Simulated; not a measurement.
# ZnAu: element substitutions

The reference is ZnAu in the CsCl type structure (space group Pm-3m, No. 221; a = 3.1868 Å).

Each row replaces one element on all its sites; cell and atoms are relaxed.

Calculations: PBE (PAW; 420 eV plane waves; scalar-relativistic without spin-orbit coupling).

```tsv
case	density	shortest interatomic distance
base	13.46 g/cm³	2.760 Å
Zn → Ge	11.87 g/cm³	2.904 Å
Au → P	___	___
Au → Cu	8.22 g/cm³	2.567 Å
```

### Question
What belongs in the blanks?

### Answer

- Au → P, density: 5.12 g/cm³
- Au → P, shortest interatomic distance: 2.729 Å

Stability against distortions was not tested. As relaxed here, AuGe and ZnP are hypothetical phases, not in the database extracts checked. All final runs are without spin polarisation. An odd electron count without spin: AuGe, ZnAu, ZnP and ZnCu.
